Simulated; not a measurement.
**Effective masses and thermopower of CuI (P4/nmm)**

Data:

```
CELL_PARAMETERS angstrom
      3.93308     0.00000     0.00000
      0.00000     3.93308     0.00000
      0.00000     0.00000     5.98051
ATOMIC_POSITIONS crystal
  Cu 0.50000 0.50000 0.00000
  Cu 0.00000 0.00000 0.00000
  I  0.50000 0.00000 0.28474
  I  0.00000 0.50000 0.71526
```

All values below come from PBEsol+D3BJ with spin-orbit coupling, rigid bands (plane waves, PAW). Cell: cell and atoms relaxed with PBEsol+d3bj.

| Quantity | Result |
|---|---|
| band gap | 1.22 eV |
| electron conductivity mass (300 K, dilute) | 0.174 (x), 0.174 (y), 0.24 (z) mₑ |
| hole conductivity mass (300 K, dilute) | 0.32 (x), 0.32 (y), 0.61 (z) mₑ |
| effective density of states N_c (300 K) | 2.0e18 cm⁻³ |
| effective density of states N_v (300 K) | 5.4e18 cm⁻³ |
| density-of-states mass, electrons | 0.187 mₑ |
| density-of-states mass, holes | 0.36 mₑ |
| Seebeck coefficient, n-type 1e19 cm⁻³, 300 K | -111 μV/K |
| Seebeck coefficient, p-type 1e19 cm⁻³, 300 K | 178 μV/K |

Rigid bands; masses and Seebeck coefficients take one relaxation time τ for all states and one kind of carrier; polarons and phonon drag are left out. Geometry: cell and atoms relaxed with PBEsol+D3(BJ).

Computed structure with no diffraction record at hand here (it may be known, metastable or hypothetical): CuI (P4/nmm). PBEsol with a dispersion correction tends to overbind, so the cell can be several per cent short, in bad cases over ten, which can shift the gap either way: CuI (P4/nmm).
